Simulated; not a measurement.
# By hand: energy of configuration A over configuration B

Consider the energy of configuration A over configuration B. The value is E(A) − E(B).

A: a supercell of 64 sites of BP (zinc blende, F-43m) with Ge off the lattice sites (4 B at 2.09 Å and 6 P at 2.45 Å); spin state with PBE: run without spin.

B: a supercell of 64 sites of BP (zinc blende, F-43m) with Ge on a P site (2 B at 1.92–1.96 Å and 1 P at 2.09 Å); P off the lattice sites (2 B at 1.89 Å and 1 Ge at 2.09 Å and 2 P at 2.35 Å); the closest two of these centres are 2.1 Å apart; spin state with PBE: run without spin.

The program with PAW potentials; structures come from PBE relaxations, nuclei static, no net charge. The program runs with its default PAW set. Other levels take these structures. The lattices are those relaxed with PBE, so at other levels the solids can be strained, which adds to the spread. Larger cells are relaxed from a start prepared with the learned potential CHGNet, on a coarser mesh till forces fall under 0.03 eV/Å, which some starts already meet. A dispersion term (D3(BJ), or D4 for r2SCAN) was computed beside these levels and is taken off wherever the name lacks it. Cell A has symmetry P-43m within 0.02 Å and got no random move, so less symmetric positions, which may lie lower, weren't tried. Cell B has symmetry Cm within 0.02 Å and got no random move, so less symmetric positions, which may lie lower, weren't tried.

Total energies of the cells in eV, at zero smearing width. They compare only within one column; the weights balance every element.

```tsv
cell	atoms	weight	PBE	PBEsol
A: BP:Ge_i	65	+1	-33482.93235	-32838.67132
B: BP:Ge_P + P_i	65	−1	-33484.64672	-32840.23948
```

PBE: (-33482.93235) − (-33484.64672) = 1.714 eV.

PBEsol: (-32838.67132) − (-32840.23948) = 1.568 eV.

What follows from the PBE value: With equal degeneracies and no entropy terms, the ratio of A to B in equilibrium is exp(−ΔE/k_BT) with ΔE = 1.714 eV: 1.6×10^-29 at 300 K and 2.3×10^-9 at 1000 K.
